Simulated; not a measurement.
# The (10-1) surface of monoclinic HfO2 in its 1x1 cell (cut with top plane O, bottom plane O), outermost plane spacing 0.61 Å in the ideal cut

These are PBE (plane waves to 420 eV, PAW) values and carry that method's errors.

Model: 36-atom slab, Hf12O24, 11.8 Å thick at the start, 5x4x1 mesh, Fermi-Dirac 0.025 eV, dipole correction, all atoms relaxed; held to the start's symmetry, so lower structures may exist; no spin, no spin-orbit, no U.

surface energy (mean of both faces): 1.32 J/m²
surface energy before relaxation: 1.89 J/m²
ionisation potential (bulk valence edge below the top vacuum level): 6.67 eV
electron affinity (the ionisation potential less the bulk band gap): 2.63 eV
energy released by relaxation: 2.49 eV
cost: about 40 core-minutes (a rough figure)
